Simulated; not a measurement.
We consider antifluorite K₂O, described by PBEsol (PAW).

Numerical settings: plane-wave cutoff 520 eV, 10×10×10 k mesh, Fermi–Dirac smearing 0.01 eV, scalar-relativistic PAW data made under PBE.

Pressure at four volumes; x = ln(V/21.188 Å³). One pressure is withheld.

| V (Å³/atom) | x | P (GPa) |
|---|---|---|
| 19.917 | -0.0619 | 2.197 |
| 21.188 | 0.0000 | 0.001 |
| 22.036 | 0.0392 | -1.107 |
| 22.460 | 0.0583 | ? |

Q: Pass a parabola P(x) through the three rows shown, estimate the bulk modulus and its pressure derivative near zero pressure, and predict the withheld pressure.

A: Slopes between the rows: (0.001 − (2.197))/(0.0000 − (-0.0619)) = -35.48 and (-1.107 − (0.001))/(0.0392 − (0.0000)) = -28.27 GPa. Their difference over the span 0.1011 is c = 7.21/0.1011 = 71.3 GPa, so P(x) = 2.197 + (-35.48)(x − (-0.0619)) + 71.3 (x − (-0.0619))(x − (0.0000)). At the middle row B = −dP/dx = −[-35.48 + 71.3 × 0.0619] = 31.1 GPa, and B′ = dB/dP = 2c/B = 4.6. At x = 0.0583 the parabola gives -1.568 GPa; the run gives -1.576 GPa. The Birch–Murnaghan fit to the energies at all volumes has B0 = 30.9 GPa and B′ = 4.5.

The program is a code for electronic structure.
